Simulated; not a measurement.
Rock-salt LaN was calculated with PBE-D4 (PAW).

From the output:

```
Crystal: 2 atoms, lattice volume = 36.500 Å³
Basis set: ecut = 520 eV, 941 PW (Γ), exchange–correlation on 60×60×60 points (8 copies of the dense FFT grid, shifted against one another)
Bands: 12, of which v1, the nominal top of the filled ones, is band 8 counted from 1 (7 counted from 0)
Symmetry: 48 space group operations
Space group: Fm-3m (ITA 225), of the structure as read, at distance tolerance 3.3e-5 Å
k-points: 72 of 1728
Functional: x = pbe(κ = 0.804, μ = 0.2195149727645171), c = pbe(β = 0.06672455060314922)
SCF iter   1: F=—  HF=-6637.298392 eV  |F-HF|=—  |Δ(HF+E_count)|=         —  Δρ=1.53e-3  dr2=9.58e-4
SCF iter   2: F=—  HF=-6637.298168 eV  |F-HF|=—  |Δ(HF+E_count)|=   2.24e-4  Δρ=5.18e-4  dr2=5.02e-5
  ...
SCF iter   5: F=—  HF=-6637.298230 eV  |F-HF|=—  |Δ(HF+E_count)|=   1.28e-6  Δρ=4.91e-6  dr2=2.95e-9
SCF iter   6: F=-6637.298230 eV  HF=-6637.298230 eV  |F-HF|=1.18e-11  |Δ(HF+E_count)|=   7.14e-9  Δρ=4.74e-7  dr2=4.75e-11
SCF 1 converged in 6 iterations: F = -6637.298230 eV  dr2 = 4.75e-11
SCF converged after 6 iterations
Free energy (F): -6637.298230 eV
Internal energy: -6637.298107 eV  (E = F + TS)
E sigma→0 (E₀):  -6637.298168 eV
Fermi energy:    11.983223 eV
--- Forces (eV/Å), atoms counted from 1 ---
  atom   1  La    -0.00000000    -0.00000000    -0.00000000
  atom   2  N      0.00000000    -0.00000000    -0.00000000
--- Stress (GPa, compression-positive) ---
        0.009080       0.000000      -0.000000
       -0.000000       0.009080       0.000000
       -0.000000       0.000000       0.009080
  P = ⅓ Tr σ = 0.0091 GPa (0.091 kbar)
```

Problem. Write an input file that could have produced this run (the log leaves some choices open).

Solution. One answer among several that fit: 
Input:
```yaml
crystal:
  lattice:
    - [0.0, 2.6328127846, 2.6328127846]
    - [2.6328127846, 0.0, 2.6328127846]
    - [2.6328127846, 2.6328127846, 0.0]
  atoms:
    - { symbol: La, position: [0.0, 0.0, 0.0] }
    - { symbol: N, position: [0.5, 0.5, 0.5] }
basis:
  ecutwfc: 520
  ecutrho_ratio: 4
  xc_grid: 2
kpoints:
  mp_grid: { grid: [12, 12, 12] }
  band_path:
    path:
      - [0.0, 0.0, 0.0]
      - [0.041667, 0.0, 0.041667]
      - [0.083333, 0.0, 0.083333]
      - [0.125, 0.0, 0.125]
      - [0.166667, 0.0, 0.166667]
      - [0.208333, 0.0, 0.208333]
      - [0.25, 0.0, 0.25]
      - [0.291667, 0.0, 0.291667]
      - [0.333333, 0.0, 0.333333]
      - [0.375, 0.0, 0.375]
      - [0.416667, 0.0, 0.416667]
      - [0.458333, 0.0, 0.458333]
      - [0.5, 0.0, 0.5]
      - [0.541667, 0.083333, 0.541667]
      - [0.583333, 0.166667, 0.583333]
      - [0.625, 0.25, 0.625]
      - [0.375, 0.375, 0.75]
      - [0.346154, 0.346154, 0.692308]
      - [0.317308, 0.317308, 0.634615]
      - [0.288462, 0.288462, 0.576923]
      - [0.259615, 0.259615, 0.519231]
      - [0.230769, 0.230769, 0.461538]
      - [0.201923, 0.201923, 0.403846]
      - [0.173077, 0.173077, 0.346154]
      - [0.144231, 0.144231, 0.288462]
      - [0.115385, 0.115385, 0.230769]
      - [0.086538, 0.086538, 0.173077]
      - [0.057692, 0.057692, 0.115385]
      - [0.028846, 0.028846, 0.057692]
      - [0.05, 0.05, 0.05]
      - [0.1, 0.1, 0.1]
      - [0.15, 0.15, 0.15]
      - [0.2, 0.2, 0.2]
      - [0.25, 0.25, 0.25]
      - [0.3, 0.3, 0.3]
      - [0.35, 0.35, 0.35]
      - [0.4, 0.4, 0.4]
      - [0.45, 0.45, 0.45]
      - [0.5, 0.5, 0.5]
      - [0.5, 0.46875, 0.53125]
      - [0.5, 0.4375, 0.5625]
      - [0.5, 0.40625, 0.59375]
      - [0.5, 0.375, 0.625]
      - [0.5, 0.34375, 0.65625]
      - [0.5, 0.3125, 0.6875]
      - [0.5, 0.28125, 0.71875]
      - [0.5, 0.25, 0.75]
      - [0.5, 0.2, 0.7]
      - [0.5, 0.15, 0.65]
      - [0.5, 0.1, 0.6]
      - [0.5, 0.05, 0.55]
    npoints: 1
hamiltonian:
  xc: pbe
  dispersion: d4
  pseudopotentials: { kind: paw }
scf:
  occupations: { method: fermi_dirac, width: 0.01 }
  convergence: { dr2_threshold: 0.0000000002 }
output:
  forces: true
  stress: true
  eigenvalues: true
  write_bands: true
```

It cost roughly 3 core-seconds of CPU time.

The program is a code for electronic structure.
